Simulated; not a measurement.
Step 1 of the relaxation of Ge on the Ga site (broken-bond start) in beta Ga2O3, charge +1: positions (Å) and forces (eV/Å). Calculation: PBE, PAW (plane waves to 420 eV). 2×2×2 shifted k-points, no spin polarisation. The relaxation began from the geometry relaxed at the charge before, with small random moves. Other starts of this defect can end lower.

```
120
Lattice="12.4550 0.0000 0.0019 0.0000 9.2503 0.0000 -2.7845 0.0000 11.4200" Properties=species:S:1:pos:R:3:forces:R:3 pbc="T T T"
Ga    -0.0034     0.0172     4.5833    0.1208   -0.4543   -0.6072
Ge     1.5698     1.5240     1.8001   -0.7086    0.5124   -0.0936
Ga     3.3584    -0.0031     3.9448   -0.4702   -0.2496   -0.0672
Ga     4.8614     1.5711     1.1448   -0.1828   -0.7033   -0.4436
Ga     6.2652     1.5411     4.5416   -0.0676    0.1689    0.0184
Ga     7.7770    -0.0024     1.7860   -0.1327    0.0455   -0.0150
Ga     9.5245     1.5400     3.9279   -0.1064    0.0444   -0.0527
Ga    11.0369    -0.0233     1.2004    0.4351    0.0434   -0.5013
O     -0.9991     1.5213     4.2654   -0.0747    0.2532   -0.1579
O      1.8598     0.0312     0.6593   -0.0775    0.3950   -0.3026
O      1.3665     0.1030     3.1926    0.0348   -0.1715    0.0602
O      3.3966     1.5296     2.4084    0.3307    0.0963    0.2158
O      2.9880     1.5435     5.1049   -0.1680   -0.0441   -0.9300
O      5.8234     0.0056     1.4773   -0.0301    0.2008    0.0034
O      5.2506     0.0010     4.2407    0.2439    0.0989    0.0014
O      8.1169     1.5457     0.6246    0.0010   -0.0483    0.0007
O      7.6213     1.5373     3.2199   -0.0378   -0.0050    0.0405
O      9.7041     0.0071     2.4841   -0.2480   -0.0709    0.2724
O      9.1878    -0.0093     5.0867   -0.0214    0.0382   -0.0343
O     12.0923     1.5329     1.4549    0.3516   -0.0098    0.1233
Ga    -1.3971    -0.0156    10.2362    0.3204    0.8880   -0.2167
Ga     0.1536     1.5432     7.4995    0.0521   -0.0533    0.2340
Ga     1.9174    -0.0015     9.6153    0.0381   -0.1906   -0.0221
Ga     3.4348     1.5383     6.8848    0.2366    0.1216    0.4287
Ga     4.8590     1.5371    10.2448   -0.0643    0.0471   -0.0206
Ga     6.3845    -0.0007     7.5024   -0.1191   -0.0244    0.0437
Ga     8.1362     1.5417     9.6246   -0.0965   -0.0515   -0.0391
Ga     9.6607    -0.0006     6.8816    0.0469   -0.0214    0.1406
O     -2.3760     1.5702     9.9384   -0.0427   -0.8871    0.0966
O      0.5112    -0.0015     6.3263    0.1308    0.0234    0.4685
O     -0.0081     0.0049     8.9350   -0.1748   -0.0796    0.0528
O      2.0779     1.5365     8.1925   -0.1047    0.0008   -0.0555
O      1.5697     1.5235    10.7603    0.0033    0.2568    0.6428
O      4.4347     0.0000     7.1704    0.0485   -0.0717   -0.0177
O      3.8577    -0.0041     9.9602    0.0106   -0.0150   -0.0108
O      6.7336     1.5449     6.3339    0.0315   -0.0479    0.0175
O      6.2171     1.5406     8.9276    0.0872    0.0228    0.0249
O      8.2968    -0.0048     8.2084    0.1676    0.0230   -0.0754
O      7.7995     0.0027    10.8057    0.1119   -0.0223    0.2285
O     10.6700     1.5433     7.1799   -0.1090   -0.1160   -0.0727
Ga     0.0079     3.0390     4.5543   -0.0830    0.6577   -0.2197
Ga     1.5488     4.6709     1.8172   -0.1335   -0.3690   -0.2249
Ga     3.3040     3.0746     3.9141    0.1447    0.3792    0.3747
Ga     4.8299     4.6273     1.1759   -0.2207    0.0760    0.0757
Ga     6.2525     4.6281     4.5420    0.0188   -0.0153   -0.0333
Ga     7.7782     3.0799     1.7960    0.0864    0.1088   -0.0201
Ga     9.5380     4.6249     3.9235    0.0207   -0.0003   -0.0398
Ga    11.0407     3.0942     1.1508    0.3741   -0.0255    0.5312
O     -0.9617     4.6207     4.2337    0.0747   -0.3513    0.0191
O      1.8924     3.0309     0.6375   -0.1414   -0.3836    0.1305
O      1.3605     3.0310     3.1662    0.0130   -0.3396    0.2557
O      3.4342     4.5975     2.5204    0.3645    0.0412   -0.4375
O      2.9311     4.6207     5.0904   -0.0061   -0.1173   -0.0952
O      5.8235     3.0847     1.4736    0.0824    0.2330    0.0895
O      5.2516     3.0851     4.2388   -0.0826   -0.2156   -0.0868
O      8.1186     4.6220     0.6295   -0.0148    0.0112   -0.1117
O      7.6179     4.6269     3.2167   -0.0275   -0.0600    0.1380
O      9.7072     3.0730     2.4866    0.0073   -0.0038    0.0120
O      9.1897     3.0799     5.0885    0.0170    0.0483    0.0558
O     12.0901     4.6144     1.4371   -0.3001    0.1304    0.0469
Ga    -1.4039     3.0844    10.2227    0.6789   -0.0193    0.1644
Ga     0.1530     4.6198     7.5034    0.0862    0.0719    0.0110
Ga     1.9164     3.0790     9.6198   -0.0178    0.0726   -0.0544
Ga     3.4330     4.6211     6.8844    0.0417    0.0938   -0.0174
Ga     4.8525     4.6279    10.2443    0.0543   -0.1154    0.1265
Ga     6.3825     3.0895     7.5061   -0.1375   -0.0447   -0.0017
Ga     8.1413     4.6237     9.6252   -0.0776    0.0889    0.0084
Ga     9.6670     3.0820     6.8894   -0.0354    0.0323   -0.0226
O     -2.3625     4.6237     9.9831   -0.2082    0.2313   -0.1051
O      0.5130     3.0758     6.3314    0.0075   -0.0269   -0.0840
O     -0.0073     3.0767     8.9268   -0.0912    0.0796    0.0761
O      2.0726     4.6217     8.1991   -0.0681    0.0032    0.0763
O      1.5422     4.6223    10.8051    0.0420   -0.0899    0.0335
O      4.4325     3.0860     7.1671    0.1002   -0.0714    0.0475
O      3.8553     3.0822     9.9625   -0.0054   -0.0105    0.0032
O      6.7343     4.6215     6.3371    0.0018    0.0644   -0.0665
O      6.2185     4.6288     8.9335    0.0591   -0.0342    0.0277
O      8.3036     3.0884     8.2099    0.0216   -0.0131   -0.0397
O      7.8017     3.0726    10.8061   -0.1251    0.0880   -0.4011
O     10.6696     4.6234     7.1871   -0.0352   -0.0477   -0.0179
Ga     0.0203     6.1628     4.5416   -0.0193    0.0064    0.1199
Ga     1.5227     7.7106     1.7881    0.3728   -0.4224    0.2481
Ga     3.2998     6.1662     3.9311    0.0881   -0.0205    0.0480
Ga     4.8317     7.7102     1.1680    0.1772    0.0086   -0.0898
Ga     6.2570     7.7081     4.5345   -0.0662   -0.2275    0.1066
Ga     7.7739     6.1672     1.7978   -0.0186   -0.0836   -0.0526
Ga     9.5395     7.7068     3.9180   -0.0286   -0.1253    0.0470
Ga    11.0590     6.1691     1.1748   -0.0575   -0.6587    0.0264
O     -0.9631     7.7130     4.2324    0.0427    0.0561   -0.0113
O      1.9123     6.1660     0.6243   -0.0367    0.1766   -0.1045
O      1.3889     6.1616     3.2260   -0.0085    0.2194   -0.0513
O      3.4722     7.7290     2.4608   -0.5598    0.0366    0.4933
O      2.9370     7.7133     5.0828    0.0352    0.1021   -0.0238
O      5.8219     6.1605     1.4770    0.0048    0.0978   -0.0022
O      5.2385     6.1618     4.2453    0.0826    0.1572    0.0175
O      8.1188     7.7123     0.6257    0.0239   -0.0686    0.0433
O      7.6139     7.7032     3.2215    0.0983    0.0689   -0.0166
O      9.6998     6.1605     2.4886    0.0097    0.0719    0.0536
O      9.1940     6.1665     5.0939    0.0161   -0.0077   -0.1343
O     12.0628     7.6740     1.4735    0.0841    0.7341    0.0306
Ga    -1.3605     6.1632    10.2362    0.1130   -0.0317    0.1936
Ga     0.1542     7.7005     7.5047    0.0181    0.0344    0.0428
Ga     1.9110     6.1616     9.6338   -0.0024    0.0794    0.0414
Ga     3.4357     7.7063     6.8928    0.0021    0.0368   -0.0798
Ga     4.8516     7.7030    10.2508    0.0902    0.0605   -0.1150
Ga     6.3802     6.1693     7.5032   -0.0301   -0.0395    0.0630
Ga     8.1437     7.7095     9.6352   -0.2012   -0.0622   -0.0675
Ga     9.6657     6.1605     6.8857    0.0373    0.1072    0.0733
O     -2.3617     7.7131     9.9883   -0.2110   -0.3311   -0.0644
O      0.5089     6.1694     6.3316   -0.0371   -0.0683    0.0328
O     -0.0021     6.1687     8.9308   -0.0527   -0.0259   -0.0145
O      2.0710     7.7035     8.2030   -0.0247    0.0405   -0.0022
O      1.5456     7.7147    10.8082    0.0208   -0.0501   -0.2237
O      4.4365     6.1702     7.1669   -0.0610   -0.1274   -0.0087
O      3.8519     6.1638     9.9640   -0.0831    0.0396   -0.0226
O      6.7271     7.7038     6.3364    0.0144    0.0903   -0.1706
O      6.2227     7.7031     8.9312   -0.0316    0.0163    0.0984
O      8.3047     6.1623     8.2050    0.0790    0.0285    0.0406
O      7.8040     6.1675    10.8075   -0.0278   -0.0283   -0.1829
O     10.6701     7.7086     7.1783   -0.1041    0.0090    0.0155
```

The cell's energy here lies 0.28 eV above the relaxed end, reached after 5 steps.
